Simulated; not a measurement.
# How far PBE-D3(BJ) and r2SCAN+rVV10 part for BN, N interstitial

Consider a 16-atom supercell of BN in the h-BN type structure (space group P6_3/mmc, No. 194; a = 2.506 Å, c = 6.615 Å; layered, stacked along the Cartesian z axis) at its relaxed geometry.

(Cell as relaxed with PBE-D3(BJ).)

Levels (PAW): PBE-D3(BJ) (420 eV, no spin-orbit coupling); r2SCAN+rVV10 (500 eV, scalar-relativistic without spin-orbit coupling).

Each level relaxes its own structure.

Now apply this change: one N atom is added in an open site, starting 1.99 Å (PBE-D3(BJ)) or 1.97 Å (r2SCAN+rVV10) from the nearest host atom, atoms relaxed at fixed cell, starting from a slightly rattled geometry.

```tsv
quantity	PBE-D3(BJ)	r2SCAN+rVV10
final site of the added atom	1 B at 1.50 Å and 1 N at 1.54 Å (bent)	[?]
pressure	5.7 GPa	[?]
largest displacement of a host atom from its site in the perfect cell	0.34 Å	[?]
```

Given the PBE-D3(BJ) results, estimate those of r2SCAN+rVV10.


- final site of the added atom, r2SCAN+rVV10: 1 B at 1.50 Å and 1 N at 1.53 Å (bent)
- pressure, r2SCAN+rVV10: 6.3 GPa
- largest displacement of a host atom from its site in the perfect cell, r2SCAN+rVV10: 0.34 Å

They agree on the final site of the added atom, with bond lengths within about 0.01 Å; PBE-D3(BJ)'s pressure lies 0.55 GPa below r2SCAN+rVV10's; the two agree on the largest displacement of a host atom from its site in the perfect cell. Neither level is exact; r2SCAN+rVV10 is the comparison here, not a measurement.

The magnetic state is the one reached from the starting moments; the real material's order can differ, and small cells can't hold many antiferromagnetic ones. In so small a cell the defect repeats every few ångströms: this is an ordered compound, not a dilute defect.
